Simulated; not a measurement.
Start of a relaxation of corundum (0 0 1) on zinc-blende InSb (1 1 1) (film strained to the substrate, faces as cut), prepared with a machine-learned potential:

```xyz
38
Lattice="4.6934 0.0000 -0.0020 2.3467 4.0646 0.0000 -0.9906 0.3458 30.2500" Properties=species:S:1:pos:R:3 pbc="T T T"
In     1.7247     1.7068     1.3101
In     4.0872     3.0598     5.1041
In     4.0858     0.3504     8.9340
In     1.7865     1.6756    12.7366
Sb     4.0746     3.0606     2.2042
Sb     4.0872     0.3499     6.0416
Sb     1.7389     1.7053     9.8303
Sb     4.1313     3.0278    13.5579
Al     2.7212     0.6870    18.2446
Al     5.0646     2.0455    16.6500
Al     2.7208     3.3982    17.9840
Al     5.0717     2.0399    20.1508
O      1.2366     0.6299    17.0761
O      3.4077     2.0013    17.0771
O      4.1851     3.4028    19.2743
O     -0.3602     0.5922    19.2776
O      2.0005     2.1267    19.2767
O      5.8617     3.4999    17.0753
Al     0.3804     2.0385    22.8422
Al     2.7254     3.3942    20.6158
Al     2.7267     0.6838    22.3610
Al     2.7279     3.3928    24.5884
O      3.6308     2.0445    21.5031
O      1.1048     3.2850    21.5047
O     -0.5240     0.6813    23.7231
O      2.0084     1.9331    23.7221
O      4.3515     3.5002    23.7219
O      1.0960     0.7872    21.5041
Al     2.7303     3.3937    27.2252
Al     2.7282     0.6831    25.0502
Al     0.3818     2.0384    26.9651
Al     2.7323     0.6817    28.5432
O      1.2662     3.3893    25.9513
O      1.1104     0.5970    25.9504
O      1.8641     2.1039    28.1508
O      4.2801     3.2862    28.1475
O     -0.2983     0.7237    28.1479
O      3.4622     2.1280    25.9501
```

All values below come from PBE (plane waves to 420 eV, PAW). Spin–orbit coupling is left out; the runs are not spin-polarised. Its k-point mesh 6×6×1, Fermi–Dirac width 0.05 eV.

Held fixed: cell quantities a, b, gamma; free forces relaxed under 0.04 eV/Å.

Problem. What does it relax into, and how much energy is released?

Solution. The energy falls by 1.402 eV, and the end has space group P1.

```xyz
38
Lattice="4.6934 0.0001 -0.0171 2.3468 4.0641 0.0618 -1.0884 0.8627 29.2949" Properties=species:S:1:pos:R:3 pbc="T T T"
In     2.3481     1.5985     0.7139
In     4.7355     2.8821     4.5319
In     4.7512     0.0857     8.3415
In     2.4219     1.3559    12.2208
Sb     4.7083     2.9366     1.6014
Sb     4.7387     0.1548     5.4216
Sb     2.4084     1.4227     9.3055
Sb     4.7728     2.6934    13.1462
Al     2.4488     1.2442    17.5746
Al     4.7895     2.6293    15.8787
Al     2.4481     3.9585    17.3780
Al     4.8023     2.5662    19.4569
O      0.9402     1.2386    16.5089
O      3.1764     2.5781    16.5264
O      3.9105     3.9701    18.7624
O     -0.6527     1.1118    18.7299
O      1.7569     2.6537    18.7485
O      5.5661     4.0359    16.5424
Al     0.1218     2.5154    22.2099
Al     2.4587     3.9116    19.9947
Al     2.4659     1.1748    21.6214
Al     2.4691     3.8352    24.0254
O      3.3683     2.5680    20.9620
O      0.8627     3.7747    20.9958
O     -0.7529     1.1516    23.1816
O      1.7347     2.4045    23.1880
O      4.0915     3.9244    23.2204
O      0.8133     1.2735    20.9513
Al     2.5167     3.8024    26.7933
Al     2.4782     1.1189    24.2909
Al     0.1504     2.4409    26.4847
Al     2.5228     1.0825    26.9408
O      1.0033     3.8734    25.4887
O      0.9700     1.0275    25.4499
O      1.6588     2.4522    27.6322
O      4.1018     3.7016    27.5670
O     -0.5481     1.1219    27.5652
O      3.1681     2.4587    25.4813
```
